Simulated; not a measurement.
TlBr under load (space group P4/mmm), the program with r2SCAN+D4 with spin-orbit coupling, rigid bands. Condition of this run: biaxial stress xx = yy = 2 GPa (compression positive) (the target of the relaxation). Band gap 1.44 eV, N_c = 4.55e18 cm⁻³ and N_v = 6.99e18 cm⁻³ at 300 K, conductivity masses along z (a = (3.89, 0.00, 0.00) Å; b = (0.00, 3.89, 0.00) Å; c = (0.00, 0.00, 4.16) Å) of 0.351 mₑ (electrons) and 0.343 mₑ (holes). Take k_BT = 0.02585 eV.

Q: Find the intrinsic carrier density and the intrinsic Fermi level.

A: n_i = √(N_c N_v) exp(−E_g/2k_BT) = 5.64e18 × exp(−27.85) = 4.5e6 cm⁻³. The level lies (k_BT/2) ln(N_v/N_c) = 6 meV from mid-gap (positive towards the conduction band). Each 0.1 eV added to the gap lowers n_i by a factor of 6.9.

Q: A film of it is 2 nm thick, with its normal along the direction named. Estimate the confinement energies in an infinite well.

A: ħ²π²/(2m t²) = 0.376 eV·nm²/(m/mₑ × t²) gives 268 meV for electrons and 274 meV for holes, so the gap would widen to about 1.98 eV. Finite barriers and nonparabolic bands lower this, and with several valleys or bands the heaviest mass along the normal sets the lowest level, not this average.

Q: What thermal injection velocity √(2k_BT/πm) limits a ballistic channel along the direction named?

A: 9.08e6 cm/s for electrons and 9.19e6 cm/s for holes, a ratio of √(m_h/m_e) = 0.989, for dilute carriers.

Rigid bands with the computed gap; masses take one relaxation time for all states. Geometry: cell and atoms relaxed with r2SCAN+D4.
